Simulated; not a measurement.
```xyz
11
Lattice="2.8673 0.0000 0.0000 -1.4336 2.4831 0.0000 0.0000 0.0000 35.8190" Properties=species:S:1:pos:R:3 pbc="T T T"
W      0.0000     1.6554     8.9872
C      1.4336     0.8277    10.3558
W      0.0000     1.6554    11.7960
C      1.4336     0.8277    13.2219
W      0.0000     1.6554    14.6443
C      1.4336     0.8277    16.0841
W      0.0000     1.6554    17.4566
Ag     1.4336     0.8277    19.8192
Ag     0.0000     1.6554    22.1801
Ag     0.0000     0.0000    24.5333
Ag     1.4336     0.8277    26.9205
```

The numbers are results of PBE+D3(BJ) (plane waves to 420 eV, PAW), not measurements. Spin–orbit coupling is left out; with elements this heavy it can move edges by tenths of an eV. Its k-point mesh 18×18×1, Fermi–Dirac width 0.05 eV. A dipole correction is on.

Problem. Name the layers and their stacking, and give its binding.

Solution. Ag-slab (1×1) on WC-type WC(0001), W-ended-slab (1×1), started at antiparallel, shifted by (2/3,1/3) (facing atoms over hollows or bridges; layers strained to one cell); the local minimum reached from a spacing of 2.2 Å, and another start can end elsewhere.
* **step of the vacuum level across the stack (top less bottom)**: -0.40 eV
* **in-plane strain of Ag-slab against the same thin slab relaxed alone**: +0.2 %
* **interaction energy of the frozen layers**: -251.8 meV/Å²
* **interaction energy without the D3 term at this geometry**: -160.8 meV/Å²
* **work functions of the lower and upper faces**: 4.84 and 4.43 eV
